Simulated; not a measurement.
**AlN in the rock salt structure (space group Fm-3m, No. 225; a model cell, its experimental status unchecked)**

```yaml
crystal:
  lattice:
    - [0.00000, 2.03528, 2.03528]
    - [2.03528, 0.00000, 2.03528]
    - [2.03528, 2.03528, 0.00000]
  atoms:
    - { symbol: Al, position: [0.00000, 0.00000, 0.00000] }
    - { symbol: N, position: [0.50000, 0.50000, 0.50000] }
```

Computed with PBE (plane waves to 420 eV, PAW, no spin-orbit coupling). k-mesh 14×14×14 (Γ-centred); smearing 0.05 eV (Fermi–Dirac).

| Item | Result |
|---|---|
| Volume per atom | 8.43 Å³ |
| Density | 4.04 g/cm³ |
| Band gap | 4.44 eV, indirect, Γ → X |
| Electron mass | 0.58 mₑ along k, 0.33 mₑ across |
| Hole mass (degenerate bands, along [100]) | 0.32, 0.93, 0.93 mₑ |
| Lowest conduction-band minima above the VBM | X along ⟨100⟩ 4.44 eV; Γ 5.38 eV |
| Total energy | -461.958 eV/atom (σ→0; compares only within this code and set-up) |

Masses are band curvatures over ±0.01 Å⁻¹ around the edge. Along k means along the line from Γ to the band edge. Stability against distortions was not tested. The base started in P3_121 and relaxed to Fm-3m at this level. This is not the structure that AlN has at room temperature and ambient pressure.

The program is a first-principles code.
